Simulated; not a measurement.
The parent structure is Be2C (space group Fm-3m, No. 225).

```
CELL_PARAMETERS angstrom
      0.00000     2.15532     2.15532
      2.15532     0.00000     2.15532
      2.15532     2.15532     0.00000
ATOMIC_POSITIONS crystal
  Be 0.25000 0.25000 0.25000
  Be 0.75000 0.75000 0.75000
  C  0.00000 0.00000 0.00000
```

Cartesian axes are those of the cell as printed.

Level of theory: PBEsol/PAW, scalar-relativistic without spin-orbit coupling.

It is then changed as follows: the cell is scaled by 0.9800 in all directions; the atoms relax in the strained cell.

**Question.** Predict the stress tensor and what it implies for the stiffness.

**Answer.** Stress of the strained cell less that of the base (GPa, compression positive):
```
  13.86    0.00    0.00
   0.00   13.86    0.00
   0.00    0.00   13.86
```

Then B = −ΔP/(ΔV/V₀) with ΔV/V₀ = -0.0588 gives secant stiffness values (nonlinear terms included at this strain): B ≈ 236 GPa.

As a check, the harmonic strain energy −½ V₀ Δσ:ε is 17 meV/atom; the computed energy rise is 16 meV/atom.

No phonon test of stability was made.
